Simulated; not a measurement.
## Point defect Zr on the Ga site in metastable zinc-blende GaN

Level of theory: PBE, PAW (plane waves to 420 eV). A 2×2×2 supercell of 64 sites was used; the energies come from a 2×2×2 shifted sampling of its zone. Site at the start: the Ga site. Energies of charged states are corrected for periodic images (point charge plus alignment at distant sites). Dielectric constants: PBE linear response of the host. Host gap at this level: 1.54 eV. These values are not converged in cell size to better than tenths of an eV. The semilocal functional narrows the gap, so deep levels can fall outside it. Spin–orbit coupling is left out. Each state is the lowest found from its start.

Formation energies E_f are given with the Fermi level at the valence-band maximum. Chemical conditions: Ga-rich (Δμ(Ga) = 0.00 eV, Δμ(Zr) = -2.59 eV, bounded by rock-salt ZrN; only phases computed here count, gases as isolated molecules at 0 K); N-rich (Δμ(Ga) = -0.87 eV, Δμ(Zr) = -3.46 eV, bounded by rock-salt ZrN; only phases computed here count, gases as isolated molecules at 0 K). Reference phases: Ga: alpha gallium, Zr: hcp Zr.

```csv
charge,moment (μB),largest move off a lattice site (Å),image correction with alignment (eV),"E_f, Ga-rich (eV)","E_f, N-rich (eV)"
+1,not spin-polarised,0.09,0.40,-0.04,-0.04
0*,fractional,0.09,–,–,–
−1*,not spin-polarised,0.09,–,–,–
```

* At this level the carrier isn't localised at the defect: at charge 0 electrons occupy the conduction band; at charge −1 electrons occupy the conduction band. Such a state is shallow or no state of the defect, and this cell gives it no level.

Flagged in the runs: a doubtful potential alignment.
